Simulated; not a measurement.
The parent structure is CdSe in the wurtzite structure (space group P6_3mc, No. 186; a = 4.3828 Å, c = 7.1544 Å). Axes: x lies along a and z along c of the hexagonal cell.

Method: PBE, PAW, cutoff 420 eV, no spin-orbit coupling.

For the base:

| Item | Value |
|---|---|
| Pressure | 0.0 kbar |

Now apply this change: a pure shear with ε_xz = ε_zx = 0.0100, atoms relaxed at fixed cell.

**Question.** Estimate the effect on the energy relative to the base and pressure.

**Answer.** The energy rises by 0.5 meV/atom; the pressure (mean of the normal stresses, compression positive) remains 0.0 kbar.

The cells carry an imposed strain or load. Whether these cells are dynamically stable was not tested.
